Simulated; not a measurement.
Take GeSe in the GeS type structure (space group Pnma, No. 62; a = 10.5197 Å, b = 3.8237 Å, c = 4.1429 Å; layered, stacked along the Cartesian x axis) as the base. Axes: x, y, z lie along a, b, c of the conventional cell.

Now apply this change: biaxial strain +1.37 %, plane normal [001], relaxed out of plane (Cartesian); in-plane vectors clamped, the third vector and the atoms free.

Levels (PAW): PBEsol-D3(BJ) (420 eV, no spin-orbit coupling); r2SCAN (500 eV, spin-orbit coupling left out); HSE06 (420 eV, spin-orbit coupling left out).

One geometry, relaxed with PBEsol-D3(BJ), under each level:

```csv
level,band gap,lowest conduction level above the VBM at special points
PBEsol-D3(BJ),0.08 eV,Γ 0.13 eV; Y 0.80 eV; Z 0.89 eV; U 0.92 eV
r2SCAN,0.30 eV,Γ 0.31 eV; Y 1.13 eV; Z 1.12 eV; U 1.12 eV
HSE06,[?],[?]
```

Question: Give the withheld HSE06 results.

Answer: 
- HSE06, band gap: 0.56 eV
- HSE06, lowest conduction level above the VBM at special points: Γ 0.56 eV; Y 1.33 eV; Z 1.34 eV

Single points use the geometry relaxed with PBEsol-D3(BJ). HSE06 was sampled on its mesh, a few special points and the semilocal edge points, so its gap is an upper bound. No phonon test of stability was made. A zero or small gap of GeSe can be the functional's error rather than a property of the material.
